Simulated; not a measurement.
Ir: 3 layers

Consider Ir in the fcc (Cu type) structure (space group Fm-3m, No. 225; a = 3.871 Å). Axes: x, y, z lie along the cube axes.

Now apply this change: a free-standing slab of 3 layers (3 atoms, 1 a layer) is cut normal to [111], with 15 Å of vacuum and the in-plane cell held at bulk.

Level of theory: PBE (plane waves to 420 eV, PAW, spin-orbit coupling left out). Settings: 19×19×1 k-points, 0.05 eV Fermi–Dirac smearing, for the changed cell.

```csv
quantity,base,changed,shift
layer's space group (with vacuum),–,P-3m1 (No. 164),–
shortest interatomic distance,2.737 Å,2.685 Å,-0.052 Å
band gap,zero,zero,–
excess energy per area of both faces (slab less bulk energy over the cell's area: twice a surface energy) (uncertain by up to 0.07 J/m²),–,4.6 J/m²,–
thickness between the outermost nuclei,–,4.34 Å,–
```

Final structure:

```
Ir
1.0
    2.73710     0.00000     0.00000
    1.36855     2.37040     0.00000
    0.00000     0.00000    19.46967
Ir
3
Direct
  0.33333   0.83333   0.38853
  0.00000   0.50000   0.50000
  0.66667   0.16667   0.61147
```

Slab and bulk use different k-meshes, which limits the precision of the excess energy. No phonon test of stability was made. The final runs are not spin-polarised.

The program is a code for electronic structure.
